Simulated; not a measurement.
ZnSe in the zinc blende type, held in plane at the (001) lattices named and relaxed along the normal at PBE; tensile side. Strains are counted from a ZnSe lattice about 0.01 % smaller than the one behind the names, so ZnSe +1 % stands at 1.010 %. Left out are strains over 5 %, unequal in-plane strains and gaps under 0.1 eV.

Methods: PBE (plane waves to 420 eV, PAW); HSE06 with spin-orbit coupling (plane waves to 420 eV, PAW). Geometries and values that name no level are of the first. Values not marked SOC have no spin–orbit coupling. HSE06 ran on meshes of its own (4×4×3); its edges and gaps are taken over the mesh and over extra points off it, mostly where PBE has its edges.

```csv
in-plane lattice of,in-plane strain (%),HSE06+SOC gap (eV)
ZnSe +1 %,1.010,2.05
Ge +1 %,1.600,2.01
BeTe +3 %,1.770,2.00
ZnSe +2 %,2.010,withheld
MgS +3 %,2.380,1.95
Ge +2 %,2.600,1.94
ZnSe +3 %,3.010,1.91
```

Task: Fit y = a + b x to the rows shown by least squares, with x the second column and y the third, and predict the withheld row.

Result: The fit gives a = 2.123 and b = -0.0708, with a root-mean-square miss of 0.002 on the rows shown. At x = 2.010 it predicts 1.98; the run gives 1.98, a miss of 0.00.
